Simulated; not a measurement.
Consider Ti in the hcp (Mg type) structure (space group P6_3/mmc, No. 194; a = 2.940 Å, c = 4.654 Å; relaxed with 0.1 eV smearing). Axes: x lies along a and z along c of the hexagonal cell.

Calculations: unnamed code, PBE, PAW, cutoff 420 eV, no spin-orbit coupling.

The change: uniaxial strain ε_xx = −2.50 %, all other strain components held at zero, atoms relaxed at fixed cell.

Task: Predict the stress tensor and what it implies for the stiffness.

Result: Stress of the strained cell less that of the base (GPa, compression positive):
```
    4.4     0.0     0.0
    0.0     2.4     0.0
    0.0     0.0     1.9
```

Then −Δσ_ii/ε with ε = -0.0250 gives secant stiffness values (nonlinear terms included at this strain): C11 ≈ 176 GPa, C12 ≈ 98 GPa and C13 ≈ 77 GPa.

As a check, the harmonic strain energy −½ V₀ Δσ:ε is 6.0 meV/atom; the computed energy rise is 5.8 meV/atom.

Stability against distortions was not tested. All final runs are without spin polarisation.
